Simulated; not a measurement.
**H on the 1x1 (101) surface of tetragonal HfO2 (a metastable polymorph) (cut with top plane O), one in a 2x1 cell, started at the site 'top Hf'**

Host crystal: tetragonal HfO2, with a band gap (PBE, scalar-relativistic without spin-orbit coupling).

The numbers are results of PBE (plane waves to 420 eV, PAW), not measurements.

Slab: 37 atoms, 7.6 Å thick at the start under the adsorbate (thin: gaps and levels are the slab's own); k 3x3x1, smearing 0.01 eV, dipole-corrected; 16 atoms held, the rest relaxed; start symmetry kept, larger cells not searched; spin-polarised, ending with about 1.0 μB a cell; orders that need a larger cell were not tried, no spin-orbit, no U, no dispersion correction. At the end the H is only weakly held near O and Hf, with no full bond to either: its energy is close to that of a free H atom, and the cell keeps one unpaired electron. In PBE this state lies 0.96 eV over the lowest of the starts that converged ('bridge O-O (span 4.0 Å)', where the adsorbate broke or entered a bond of the host).

```json
{
  "adsorption energy against ½ H2(g)": "49.8 kcal/mol",
  "change_of_the_step_from_the_bottom_to_the_top_vacuum_level_against_the_clean_slab": "0.10 eV",
  "energy_released_by_relaxation": "0.070 eV",
  "height of the binding atom over the mean of the host atoms within 0.3 Å of the top one": "1.413 Å",
  "magnetic_moment_of_the_cell": "1.00 μB",
  "nearest_host_atoms_of_the_binding_atom": "O at 1.88 Å, Hf at 2.14 Å, O at 2.80 Å",
  "largest_move_of_a_host_atom": "0.07 Å",
  "note": "in the relaxation the adsorbate left its starting site by 0.5 Å"
}
```

A negative adsorption energy means that the adsorbate is more stable on the surface than in its reference.
